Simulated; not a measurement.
Surface energy of the (311) surface of fcc Al in its 1x1 cell, outermost plane spacing 1.22 Å in the ideal cut, worked from total energies, which count from the potentials' own zero.

Level of theory: PBEsol, at the PBE geometry (plane waves to 420 eV, PAW).

Model: 9-atom slab, 9.7 Å thick at the start (thin: gaps and levels are the slab's own), 14x8x1 mesh, Fermi-Dirac 0.1 eV, dipole correction, single point; on the structure that PBE left under its start's symmetry; no spin, no spin-orbit, no U.

```tsv
quantity	value
slab, Al9	-4718.9783 eV
bulk cell, Al, on the slab's in-plane mesh	-524.5441 eV
area of one face	13.546 Å²
```

Question: What surface energy follows, as the mean over the slab's two faces?

Answer: the slab holds N = 9 bulk cells, so E(slab) − N·E(bulk) = 1.919 eV. Divided by 2A = 27.09 Å² this is 70.8 meV/Å², and with 1 eV/Å² = 16.02 J/m², γ = 1.13 J/m².
